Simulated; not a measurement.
CsCl-type SrO (model structure): properties by level of theory

```json
[
 {"level (code)": "PBE", "lattice constant a (Å)": "___", "enthalpy of formation (eV/atom)": "___"},
 {"level (code)": "PBEsol", "lattice constant a (Å)": "___", "enthalpy of formation (eV/atom)": "___"},
 {"level (code)": "PBE-D4", "lattice constant a (Å)": "3.111", "enthalpy of formation (eV/atom)": "-2.418"}
]
```

Question: What belongs in the gaps?

Answer: 
- PBE, lattice constant a (Å): 3.134
- PBE, enthalpy of formation (eV/atom): -2.305
- PBEsol, lattice constant a (Å): 3.080
- PBEsol, enthalpy of formation (eV/atom): -2.437

Caveats: a distance lies near a switch of the dispersion term, which can move the cell (PBE-D4). The program's density-functional and Hartree–Fock values are scalar-relativistic unless marked +SOC, with PAW data made under PBE.

The computed numbers hold no vibrational or temperature effects.

A model structure was made by putting elements into a prototype or built by hand; it is no filed structure, need not be a known phase, and can be a saddle point held by its symmetry.
